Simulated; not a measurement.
Base system: SrCl$_{2}$ in the fluorite structure (space group Fm-3m, No. 225; a = 7.041 Å). Axes: x, y, z lie along the cube axes.

Method: PBE, scalar-relativistic without spin-orbit coupling.

Perturbation: uniaxial strain ε_zz = +1.00 %, all other strain components held at zero, atoms relaxed at fixed cell.

**Question.** Predict the stress tensor and what it implies for the stiffness.

**Answer.** Stress of the strained cell less that of the base (GPa, compression positive):
```
  -0.16    0.00    0.00
   0.00   -0.16    0.00
   0.00    0.00   -0.65
```

Then −Δσ_ii/ε with ε = 0.0100 gives relaxed-ion elastic constants: C33 ≈ 65 GPa.

Whether these cells are dynamically stable was not tested.
